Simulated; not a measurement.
Structure of molten Si24O48W (periodic cell): The frame is taken from the liquid, at a set temperature of 3500 K (mean kinetic temperature of the stretch 3563 K), run with the CHGNet potential and a short-range wall. O atoms were pushed apart under 1.9 Å during the dynamics, to hinder bonds among them. The volume is set by the preparation, not predicted. It is a model cell: composition and starting density were chosen by hand, and all elements were melted together. Formal charges leave 6 electrons over. The stretch lasted under a few ps.

```xyz
73
Lattice="10.3359 0.0000 0.0000 0.0000 10.3359 0.0000 0.0000 0.0000 10.3359" Properties=species:S:1:pos:R:3 pbc="T T T"
Si     8.4169     3.1277     6.6199
Si     4.0610     1.9588     8.8813
Si     9.3146     3.6549     0.9994
Si     7.4161     9.4930     8.8642
Si     1.3175     1.9684     2.9072
Si    10.2793     0.2958     6.7051
Si     9.1921     7.3141     7.5188
Si     5.0497     7.3913     3.4235
Si     0.4106     9.7946     4.3949
Si    10.1272     4.7326     8.7935
Si     5.0850     8.8524     0.6516
Si     7.1825     9.2133     3.3643
Si     8.0658     4.2547     3.8173
Si     3.1559     2.9275     5.0070
Si     2.8538    10.2098     7.0634
Si     8.9663     6.8713     4.1340
Si     2.0726     7.2438     7.2749
Si     1.3823     6.9923     4.0894
Si     2.4477     4.4563     7.1377
Si     7.2917     2.1688     8.7720
Si     5.9612     9.1347     5.8967
Si     5.2055     4.1625     2.8241
Si     3.9375     1.7474     1.2073
Si     2.9061     6.9192     1.7779
O      9.8655     4.9559     0.1265
O      6.3913    10.2703     4.8874
O      8.0050     0.4810     8.8450
O      1.5916     2.8774     4.3551
O      8.7297     7.2643     5.5690
O      3.5339     2.2750    10.2640
O      0.3451     5.8724     4.3283
O      3.2875     7.4437     3.3113
O      3.5821     3.2763     7.8538
O      2.1323     7.3730     5.4721
O      2.6458     1.1489     2.2717
O      0.3228     7.6299     7.2199
O      8.2836     4.0320     5.2677
O      8.4539     8.6203     8.0072
O      3.9311     9.5735     5.8402
O      1.2981     4.5969     8.4694
O      0.2966     8.4414     3.6505
O      7.2586    10.1532     2.1133
O      0.2553     0.3258     2.8977
O      2.3533     8.7702     7.9161
O      4.2614     3.4767     3.9020
O      9.0992     4.1933     2.4066
O      6.6813     3.5193     3.4731
O      3.1229     0.6490     8.3827
O      3.4642     1.7905     5.9499
O      8.1460     3.2490     9.8401
O      9.7179     6.3227     8.5748
O      1.3337     6.7556     2.3651
O      9.7090     1.9667     6.9924
O      5.6368     2.1360     9.1713
O      2.7820     5.9916     7.4983
O      4.7599     0.1300     0.8748
O      8.8050     9.3290     0.0265
O      4.9074     5.7921     2.7177
O      9.2921    10.0901     5.1785
O      3.6291     7.8286     0.6620
O      0.1890     2.5955     1.6807
O      6.1020     8.9806     7.4051
O      7.0209     2.4827     7.2416
O      8.6896     8.2204     2.7388
O      4.5947     2.9530     1.7074
O      7.8456     5.9894     3.2584
O      2.7576     4.3483     5.6431
O      5.6294     8.3450     2.1065
O      1.4892     0.1742     5.6241
O      6.1830     8.4730     9.8109
O      8.9212     4.3155     7.4027
O      5.9216     7.7405     4.9557
W      9.6091     9.5591     1.6181
```

These are PBE, scalar-relativistic without spin-orbit coupling (plane waves to 420 eV, PAW) values and carry that method's errors. Sampling: the zone centre alone; Fermi-Dirac width 0.1 eV; no spin polarisation.

### Question
What static pressure (without the ions' kinetic part) does the frame have on this sampling and cutoff?

### Answer
1.45 GPa

### Question
What forces act on the atoms?

### Answer

| atom | Fx | Fy | Fz |
|---|---|---|---|
| Si1 | 1.85 | -4.26 | -0.97 |
| Si2 | -1.25 | 2.14 | -6.86 |
| Si3 | 2.23 | -1.40 | -3.17 |
| Si4 | -5.33 | -10.99 | 0.46 |
| Si5 | -1.35 | 0.36 | -1.92 |
| Si6 | -1.48 | 1.12 | 0.93 |
| Si7 | -0.52 | 1.33 | -3.18 |
| Si8 | -0.52 | -0.40 | 0.63 |
| Si9 | -0.64 | 3.30 | 2.75 |
| Si10 | -5.31 | 2.84 | -0.44 |
| Si11 | -1.30 | 1.31 | -1.09 |
| Si12 | -0.10 | 1.55 | 0.97 |
| Si13 | -1.03 | 3.71 | -9.22 |
| Si14 | 0.79 | 0.11 | -2.49 |
| Si15 | 2.32 | -4.11 | -6.00 |
| Si16 | 1.95 | -1.22 | -4.50 |
| Si17 | -6.75 | 11.17 | -4.95 |
| Si18 | 1.67 | 2.51 | -1.07 |
| Si19 | 2.51 | -2.94 | 7.25 |
| Si20 | -1.04 | -1.90 | 4.08 |
| Si21 | -5.98 | 1.19 | -1.29 |
| Si22 | -0.15 | -3.76 | 1.11 |
| Si23 | -0.67 | -11.28 | 6.52 |
| Si24 | -2.23 | -1.30 | -0.53 |
| O25 | 0.62 | -2.79 | -0.58 |
| O26 | 2.21 | -0.49 | -2.74 |
| O27 | 0.03 | 12.14 | -0.52 |
| O28 | -1.57 | -2.90 | -4.51 |
| O29 | -1.24 | 0.72 | 5.35 |
| O30 | -6.14 | 2.64 | -4.68 |
| O31 | -5.52 | -1.10 | 0.73 |
| O32 | 3.34 | 1.37 | 1.23 |
| O33 | -1.17 | 1.37 | 1.03 |
| O34 | 0.07 | -0.25 | 1.14 |
| O35 | 0.06 | 2.13 | -0.55 |
| O36 | 6.44 | 1.46 | -2.69 |
| O37 | 1.18 | -1.86 | 3.22 |
| O38 | 0.11 | -1.43 | -0.45 |
| O39 | 1.02 | 0.01 | 2.30 |
| O40 | 1.49 | -2.63 | -2.11 |
| O41 | 3.38 | -3.21 | 1.18 |
| O42 | 2.26 | 2.13 | -0.66 |
| O43 | 2.31 | 3.19 | 2.00 |
| O44 | 1.01 | -1.08 | -1.06 |
| O45 | -1.66 | 0.03 | 2.37 |
| O46 | -3.47 | 0.57 | 5.34 |
| O47 | -1.72 | 1.12 | -2.05 |
| O48 | 2.00 | 2.65 | 2.40 |
| O49 | 0.29 | -2.36 | 0.90 |
| O50 | 0.14 | -2.05 | 0.70 |
| O51 | -2.19 | -3.67 | 3.12 |
| O52 | 1.68 | -0.04 | -1.78 |
| O53 | -1.48 | 0.19 | -1.97 |
| O54 | 2.58 | -1.03 | -0.11 |
| O55 | 4.44 | -3.97 | 1.78 |
| O56 | -1.15 | 1.22 | -0.04 |
| O57 | 1.49 | -0.45 | 2.41 |
| O58 | 1.59 | -0.25 | 0.20 |
| O59 | 2.76 | 0.81 | 0.93 |
| O60 | 1.35 | 1.51 | -1.00 |
| O61 | 1.91 | -1.37 | -0.26 |
| O62 | 2.01 | 1.06 | 3.51 |
| O63 | 1.51 | 1.07 | -2.29 |
| O64 | -1.50 | -0.71 | 0.92 |
| O65 | 5.97 | 7.65 | 3.65 |
| O66 | 0.85 | -1.45 | 3.34 |
| O67 | -0.68 | 2.20 | -0.81 |
| O68 | 0.02 | -2.19 | 4.08 |
| O69 | -2.14 | -1.01 | -1.18 |
| O70 | 0.78 | 2.24 | 0.36 |
| O71 | 3.69 | 4.03 | 5.92 |
| O72 | -1.93 | -1.91 | -3.01 |
| W73 | -4.66 | -2.39 | -2.13 |
(forces in eV/Å)
